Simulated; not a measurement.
What uniaxial strain ε_zz = −1.50 % does to Ge

Base system: Ge in the diamond structure (space group Fd-3m, No. 227; a = 5.762 Å). Axes: x, y, z lie along the cube axes.

The change: uniaxial strain ε_zz = −1.50 %, all other strain components held at zero, atoms relaxed at fixed cell.

Computed with PBE (plane waves to 420 eV, PAW, no SOC). k-mesh 14×14×14 (Γ-centred); smearing 0.05 eV (Fermi–Dirac).

| quantity | base | changed | shift |
|---|---|---|---|
| volume per atom | 23.91 Å³ | 23.55 Å³ | -0.36 Å³ |
| shortest interatomic distance | 2.495 Å | 2.482 Å | -0.0124 Å |
| energy relative to the base (free energy F) | 0 meV/atom | +1.7 meV/atom | +1.7 meV/atom |
| pressure (mean of the normal stresses, compression positive) | 0.0 GPa | 0.9 GPa | +0.9 GPa |
| band gap (uncertain: the edges found look like a band crossing or inverted bands; the changed cell) | zero | 0.07 eV | – |
| stress (xx, yy, zz, yz, xz, xy; compression positive) (rough) | – | (0.6, 0.6, 1.6, 0.0, 0.0, 0.0) GPa | – |

Without a gap, meshes like the base's 14×14×14 leave anisotropic stresses uncertain by several tenths of a GPa, and small strain energies with them. Stability against distortions was not tested. A zero or small gap of Ge can be the functional's error rather than a property of the material.

The program is a code for electronic structure.
